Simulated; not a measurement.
A structure of GaN-ML on GaN-ML (facing atoms over hollows or bridges; GaN-ML a predicted or substrate-bound sheet, here free) off equilibrium:

```xyz
4
Lattice="3.2070 0.0000 0.0000 -1.6035 2.7774 0.0000 0.0000 0.0000 21.5500" Properties=species:S:1:pos:R:3 pbc="T T T"
Ga     0.0000     1.8516     9.0000
N      1.6035     0.9258     9.0000
Ga     1.0690     1.8516    12.5500
N     -0.5345     0.9258    12.5500
```

Calculation: PBE+D3(BJ) (plane waves to 420 eV, PAW). No spin–orbit coupling. Its k-point mesh 12×12×1, Fermi–Dirac width 0.01 eV. A dipole correction is on.

What forces act on the atoms (eV/Å, in the order given)?


| atom | Fx | Fy | Fz |
|---|---|---|---|
| Ga1 | -0.019 | -0.030 | 0.070 |
| N2 | -0.072 | 0.030 | -0.044 |
| Ga3 | 0.019 | -0.030 | -0.070 |
| N4 | 0.072 | 0.030 | 0.044 |
